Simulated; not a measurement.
Registries of Zr-slab on WS2 (WS2 trigonal-prismatic (1H); layers strained to one cell); energies are over the lowest registry tried, which need not be among these:

A. parallel, shifted by (1/3,2/3), started at 2.9 Å; facing Zr atop S
B. antiparallel, shifted by (1/3,2/3), started at 2.9 Å; facing Zr over the hollow with neither W nor S beneath, second Zr layer over S
C. parallel, shifted by (2/3,1/3), started at 2.9 Å; facing Zr over the hollow with neither W nor S beneath, second Zr layer over W
D. antiparallel, shifted by (2/3,1/3), started at 2.9 Å; facing Zr over W, in the hollow between three S

Levels used, each named beside its values: PBE+D3(BJ) (plane waves to 420 eV, PAW); PBE (plane waves to 420 eV, PAW); r2SCAN (plane waves to 500 eV, PAW). Geometries and values that name no level are of the first. Spin–orbit coupling is left out; with elements this heavy it can move edges by tenths of an eV. A dipole correction is on.

**Question.** Order them by energy over the lowest registry, lowest first.

**Answer.** D (12.7 meV/Å²), A (60.9 meV/Å²), B (69.8 meV/Å²), C (72.2 meV/Å²)
